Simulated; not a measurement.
**How far PBE and r2SCAN part for KNbO3, pressure 9 GPa**

Take KNbO3 (space group P4mm, No. 99; a = 3.992 Å, c = 4.229 Å) as the base.

(Cell as relaxed with PBE.)

Levels (PAW, earlier PAW set): PBE (420 eV, no spin-orbit coupling); r2SCAN (500 eV, without spin-orbit coupling).

Each level relaxes its own structure.

```tsv
base	PBE	r2SCAN
volume per atom	13.48 Å³	12.99 Å³
lattice parameter a	3.992 Å	3.975 Å
band gap	1.60 eV	2.01 eV
```

Perturbation: cell and atoms relaxed at a pressure of 9 GPa.

| quantity | PBE | r2SCAN |
|---|---|---|
| mean gap deformation potential ΔEg/Δln V | -0.7 eV | [?] |
| volume per atom | 12.53 Å³ | [?] |
| smallest direct gap | 2.48 eV | [?] |

Task: What does r2SCAN give?

Result: 
- mean gap deformation potential ΔEg/Δln V, r2SCAN: -1.2 eV
- volume per atom, r2SCAN: 12.28 Å³
- smallest direct gap, r2SCAN: 2.92 eV

PBE's mean gap deformation potential ΔEg/Δln V lies 0.5 eV above r2SCAN's; PBE's volume per atom lies 0.25 Å³ above r2SCAN's (2.0 %); PBE's smallest direct gap lies 0.44 eV below r2SCAN's. Neither level is exact; r2SCAN is the comparison here, not a measurement.

Load acts through the strain it causes; cell and atoms are relaxed under it. Whether these cells are dynamically stable was not tested. No other phases were tried under pressure. This is not the structure that KNbO3 has at room temperature and ambient pressure.
